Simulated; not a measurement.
A run: CdSe with a change (0.5 GPa uniaxial tension along z); Kohn–Sham DFT with the r2SCAN functional, run with PAW and 500 eV plane waves, no SOC.

Input:

Input:
```yaml
crystal:
  lattice:
    - [0, 3.0666361383, 3.0666361383]
    - [3.0666361383, 0, 3.0666361383]
    - [3.0666361383, 3.0666361383, 0]
  atoms:
    - { symbol: Se, position: [0.75, 0.75, 0.75] }
    - { symbol: Cd, position: [0, 0, 0] }
basis: { ecutwfc: 500, ecutrho_ratio: 4, xc_grid: 4, fft_grid_basis: typed }
kpoints: { mp_grid: { grid: [9, 9, 9] } }
hamiltonian:
  xc: r2scan
  dispersion: none
  pseudopotentials: { kind: paw }
scf: { occupations: { method: fermi_dirac, width: 0.05 } }
relax: { f_tol: 0.005, max_steps: 50, cell: { stress_tol: 0.01, sigma_target: [0, 0, -0.5, 0, 0, 0] } }
output: { forces: true, stress: true }
checkpoint: { write: state.ck, write_every: 1000 }
```

Output (explanatory and most iteration lines left out):

```
Relaxation: its limit of steps is 50 (relax.max_steps)
Pseudopotential: Se, paw, valence charge 16
Pseudopotential: Cd, paw, valence charge 20
Crystal: 2 atoms, lattice volume = 57.679 Å³
Basis set: ecut = 500 eV, 1459 PW (Γ), exchange–correlation on 128×128×128 points (64 copies of the dense FFT grid, shifted against one another)
Bands: 22, of which v1, the nominal top of the filled ones, is band 18 counted from 1 (17 counted from 0)
Symmetry: 8 space group operations
k-points: 75 of 729 (time reversal used)
Functional: x = r2scan, c = r2scan; τ floored in thin density (d = 2e-4 eV/Å³)
SCF iter   1: F=—  HF=-13747.827735 eV  |F-HF|=—  |Δ(HF+E_count)|=         —  Δρ=5.15e-3  dr2=9.34e-3  dr2_τ=1.49e-2  ethr=1.77e-3  ⟨swp⟩=6.0  Hψ=7138  notcnv=0
SCF iter   2: F=—  HF=-13747.835389 eV  |F-HF|=—  |Δ(HF+E_count)|=   7.65e-3  Δρ=2.45e-3  dr2=1.31e-3  dr2_τ=4.22e-4  ethr=2.59e-5  ⟨swp⟩=2.0  Hψ=3600  notcnv=0
SCF 1 converged in 6 iterations: F = -13747.836297 eV  dr2 = 2.36e-8
relax step   1: F+E_penalty+E_count = -13747.83629659 eV  Δ(F+E_penalty+E_count) = +0.000e0 eV  max|allowed force component| = 5.551e-17 eV/Å  Δτ_max = 0.0000 Å  P = +0.006 GPa  Ω = 57.679 Å³  (6 SCF iters, dr2 threshold 1.00e-7 eV, accepted)
[... steps on the carried basis left out ...]
relax step   5: F+E_penalty+E_count = -13747.83466490 eV  Δ(F+E_penalty+E_count) = -7.494e-5 eV  max|allowed force component| = 4.770e-17 eV/Å  Δτ_max = 0.0000 Å  P = -0.170 GPa  Ω = 57.859 Å³  stress off target by 6.35e-3 GPa  SCF on the basis re-selected at this cell (its energy is not comparable with the rows above)  (6 SCF iters)
SCF converged after 6 iterations
Free energy (F): -13747.834665 eV
Internal energy: -13747.834665 eV  (E = F + TS)
E sigma→0 (E₀):  -13747.834665 eV
Entropy (-TS):   -0.000000 eV (-0.000 meV/atom)
Fermi energy:    7.344863 eV
--- Forces (eV/Å), atoms counted from 1 ---
  atom   1  Se    -0.00000000    -0.00000000     0.00000000
  atom   2  Cd     0.00000000     0.00000000    -0.00000000
--- Stress (GPa, compression-positive) ---
       -0.006353       0.000000      -0.000000
        0.000000      -0.006353       0.000000
       -0.000000       0.000000      -0.498666
  P = ⅓ Tr σ = -0.1705 GPa (-1.705 kbar)
--- Relaxed structure (4 steps of the walk, 4 accepted, 1 SCFs on fresh bases) ---
  cell:  # Å, volume = 57.8591 Å³
    - [-6.0069659356558165e-34, 3.0425588938525947, 3.1250966156534723]
    - [3.0425588938525947, -9.935975464146402e-34, 3.1250966156534723]
    - [3.0425588938525947, 3.0425588938525947, 2.8386795286389417e-33]
  atoms:
    - { symbol: Se, position: [0.7500000000000001, 0.7500000000000001, 0.7499999999999999] }
    - { symbol: Cd, position: [4.202383030051604e-34, -3.888369587058839e-34, -3.647953044767504e-34] }
```

sigma_target is in GPa, compression positive, in the order xx, yy, zz, yz, xz, xy. Only the symmetry that the load breaks is released, and stability is untested.
